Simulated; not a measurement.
# By hand: formation energy of SrSi (Cmcm) from the elements

Consider the formation energy of SrSi (Cmcm) from the elements. Reaction: Si (diamond) + Sr (fcc) → SrSi (Cmcm). The sign is products less reactants. The value is per atom of the solid.

SrSi (Cmcm), 4 atoms in the cell; this is a cell whose start was taken from, or built on, an entry of a structure database, and that this text hasn't matched to a measured one. Conventional cell: a = 4.8208 Å, b = 11.3673 Å, c = 4.0498 Å, α = β = γ = 90.00°.

Setting: static, neutral cells (PAW) whose structures rest at the PBE level. The program runs with its default PAW set. Other levels take these structures. The lattices are those relaxed with PBE, so at other levels the solids can be strained, which adds to the spread. A dispersion term (D3(BJ), or D4 for r2SCAN) was computed beside these levels and is taken off wherever the name lacks it.

Total energies of the cells in eV, at zero smearing width. They compare only within one column; the weights balance every element.

```
cell          atoms  weight          PBE   PBE+D3(BJ)
------------  -----  ------  -----------  -----------
SrSi (Cmcm)       4      +1  -8361.95280  -8363.15587
Si (diamond)      2      −1  -1271.61962  -1272.23499
Sr (fcc)          1      −2  -3544.22153  -3544.41682
```

PBE: (-8361.95280) − (-1271.61962) − 2 × (-3544.22153) = -1.890 eV; dividing by 4 atoms gives -0.47 eV/atom.

PBE+D3(BJ): (-8363.15587) − (-1272.23499) − 2 × (-3544.41682) = -2.087 eV; dividing by 4 atoms gives -0.52 eV/atom.

What follows from the PBE value: A formula unit of SrSi has 2 atoms, so it forms with -0.4725 × 2 = -0.945 eV, or -91.2 kJ/mol at 96.485 kJ/mol per eV.
